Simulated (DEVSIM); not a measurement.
Structure: Ti/ZrO2/n-Ge capacitor, at 300 K.

```
layer (left to right)  material  thickness (nm)  Nd (cm⁻³)
---------------------  --------  --------------  ---------
1                          ZrO2            11.0          -
2                            Ge            2000     8.7e16
```

Metal gate on the left, work function 4.33 eV. Fixed charge at the semiconductor interface 1.1e10 cm⁻² (in units of +e); no interface traps.

The device is made up for the run: typed textbook-type constants, with dimensions and the other settings drawn at random. Values at 300 K.

| parameter | ZrO2 | Ge |
|---|---|---|
| gap (eV) | 5.7 | 0.664 |
| affinity (eV) | 2.6 | 4 |
| permittivity | 25 | 16 |
| Nc (cm⁻³) | - | 1.04e19 |
| Nv (cm⁻³) | - | 6e18 |

Simulated with DEVSIM: 1D Poisson equation in equilibrium, Boltzmann statistics, complete ionisation; no quantum confinement or tunnelling. Metal contacts follow the ideal Schottky-Mott rule: no Fermi-level pinning, no interface dipoles.

The interface trap density was swept, all else fixed.

```
interface trap density (cm^-2 eV^-1)  threshold voltage (band bending 2φF) (V)  minimum of the low-frequency capacitance (μF/cm²)  flat-band voltage (V)
------------------------------------  ----------------------------------------  -------------------------------------------------  ---------------------
0                                                                        -0.29                                              0.167                   0.21
1e10                                                                     -0.29                                              0.168                   0.21
1e11                                                                     -0.29                                              0.180                   0.21
3e11                                                                     -0.29                                              0.206                   0.21
1e12                                                                     -0.30                                              0.292                   0.23
2e12                                                                     -0.30                                              0.402                   0.26
```

From the first row to the last the threshold voltage (band bending 2φF) goes from -0.29 to -0.30. From the first row to the last the minimum of the low-frequency capacitance goes from 0.167 to 0.402.
